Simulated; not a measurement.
A calculation on GaAs (Pa-3, No. 205, 16 atoms in the cell; start mp-15619; a measured phase of this formula has another space group) returned lattice constant a 6.860 Å, cohesive energy 3.92 eV/atom.

Q: Which level of theory produced these numbers?
A. PBE-D3(BJ)
B. r²SCAN+rVV10
C. LDA
D. r²SCAN

A: C, LDA

The others give: r²SCAN+rVV10 6.931 Å, 3.34 eV/atom; r²SCAN 6.961 Å, 3.14 eV/atom; PBE-D3(BJ) 6.948 Å, 3.35 eV/atom.

Unless a cell is named, each level is at its own relaxed cell (LDA 20.18, PBE-D3(BJ) 20.96, r²SCAN 21.08, r²SCAN+rVV10 20.81 Å³/atom).

Caveats: the relaxation could not lower the start's symmetry, so the cell can be a saddle point above a distorted one (r²SCAN+rVV10, r²SCAN, PBE-D3(BJ), LDA). The program's density-functional and Hartree–Fock values are scalar-relativistic unless marked +SOC, with PAW data made under PBE.

A start named mp-… is a Materials Project structure, which need not be a measured phase.
